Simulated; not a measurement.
**Sb2Te3: x(Bi) = 0.75, 10 atoms, R3m**

Take Sb2Te3 in the Bi2Te3 type structure (space group R-3m, No. 166; a = 4.276 Å, c = 29.825 Å (hexagonal axes)) as the base.

The other end (x = 1) is Bi2Te3 (space group R-3m, No. 166): 33.66 Å³/atom, gap 0.26 eV.

One thing is altered: Bi replaces 75.0 % of the Sb, ordered in a cell of 10 atoms (starting symmetry R3m) and fully relaxed.

Level of theory: PBE-D3(BJ), PAW, cutoff 420 eV, no SOC. Settings: 9×9×9 k-points, 0.05 eV Fermi–Dirac smearing.

```json
[
 {"quantity": "volume per atom", "base": "31.49 Å³", "changed": "33.11 Å³", "shift": "+1.62 Å³"},
 {"quantity": "band gap (uncertain: the edges found look like a band crossing or inverted bands; the base alone)", "base": "0.09 eV", "changed": "0.18 eV", "shift": "+0.09 eV"},
 {"quantity": "mixing energy (to 0.01 eV only: unlike meshes or grids)", "base": "–", "changed": "0.00 eV/atom", "shift": "–"},
 {"quantity": "deviation of the volume from the linear (Vegard-type) interpolation", "base": "–", "changed": "0.0 %", "shift": "–"}
]
```

Final structure:

```xyz
10
Lattice="2.1794 1.2583 20.1203 -2.1794 1.2583 20.1203 0.0000 -2.5166 20.1203" Properties=species:S:1:pos:R:3 pbc="T T T"
Bi     0.0000     0.0000    48.2398
Bi     0.0000     0.0000    18.1720
Sb     0.0000     0.0000    42.2517
Bi     0.0000     0.0000    12.0741
Te     0.0000     0.0000     0.0884
Te     0.0000     0.0000    30.1541
Te     0.0000     0.0000    54.0607
Te     0.0000     0.0000    23.7944
Te     0.0000     0.0000    36.5388
Te     0.0000     0.0000     6.2499
```

Each cell is one ordered arrangement of few atoms, which overstates ordering effects compared with a random alloy. Spin-orbit coupling, missing from the scalar runs, can matter with Bi, Sb and Te. Stability against distortions was not tested. A zero or small gap of Bi3SbTe6, Sb2Te3 and Bi2Te3 can be the functional's error rather than a property of the material.
